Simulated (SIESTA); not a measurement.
Several settings converged on Li3N (P6/mmm, 4 atoms in the cell)

```
Li3N
1.0
    1.81587    -3.14519     0.00000
    1.81587     3.14519     0.00000
    0.00000     0.00000     3.85065
Li N
3 1
Direct
  0.33333   0.66667   0.00000
  0.66667   0.33333   0.00000
  0.00000   0.00000   0.50000
  0.00000   0.00000   0.00000
```

Base method: GGA PBE, numerical atomic orbitals DZP, PseudoDojo PBE standard norm-conserving potentials (rewritten from UPF to PSML) (SIESTA).

Base settings: XC.functional = GGA; XC.authors = PBE; potentials = PseudoDojo PBE standard; PAO.BasisSize = DZP; PAO.EnergyShift = 0.005 Ry; MeshCutoff = 300 Ry; kgrid.MonkhorstPack = 7 7 6; OccupationFunction = FD; ElectronicTemperature = 116.05 K; PAO.Polarization.NonPerturbative = true.

**The force threshold of a relaxation**

On Li₃N (P6mm, 4 atoms in the cell): one atom moved by 0.15 angstrom.

In this ladder: MD.TypeOfRun = FIRE; MD.Steps = 40.

The mesh stays at the base's, so the ladder's end is converged at best in this setting alone.

Only quantities that move along the ladder and can be compared are tabulated.

| MD.MaxForceTol | free energy less the last step's (meV/atom) | largest force left (eV/Å) | relaxation steps |
|---|---|---|---|
| 0.2 eV/Ang | 0.21 | 0.0682 | 8 |
| 0.1 eV/Ang | 0.21 | 0.0682 | 8 |
| 0.05 eV/Ang | 0.01 | 0.0212 | 18 |
| 0.03 eV/Ang | 0.01 | 0.0212 | 18 |
| 0.02 eV/Ang | 0.00 | 0.0154 | 30 |
| 0.01 eV/Ang | 0.00 | 0.0069 | 32 |

Coarsest MD.MaxForceTol that holds the free energy within 0.1 meV/atom of the last step, with all finer ones: 0.05 eV/Ang; the step before is off by 0.21 meV/atom.

The largest force left keeps falling to the end of the ladder because the threshold itself is tightened; the free energy has settled to about 0.01 meV/atom.

Two neighbours can agree and both be off: 0.2 eV/Ang and 0.1 eV/Ang both stop after 8 steps, with the same free energy, yet lie about 0.21 meV/atom from the last step.

**The size of the supercell around a displaced atom**

On Li3N (P6/mmm, 4 atoms in the cell), and larger cells.

Steps: 1 x 1 x 1 supercell, one Li atom moved by 0.02 angstrom along z; 2 x 1 x 1 supercell, one Li atom moved by 0.02 angstrom along z; and so on, with the mesh thinned in proportion.

Only quantities that move along the ladder and can be compared are tabulated.

```tsv
atoms	largest change of a force by the displacement (eV/Å)
4	0.0445
8	0.0356
16	0.0366
32	0.0398
48	0.0396
```

Smallest size that holds the largest change of a force by the displacement within 0.002 eV/Å of the last step, with all finer ones: 32; the step before is off by 0.0030 eV/Å.

On the base run: the starting cell has typed, rounded lattice constants, without a prior relaxation at this level. Its lattice was rescaled by up to half a per cent. Values carry the incompleteness of an atom-centred basis.

Left out of this page: 2 runs of the series failed or unconverged.
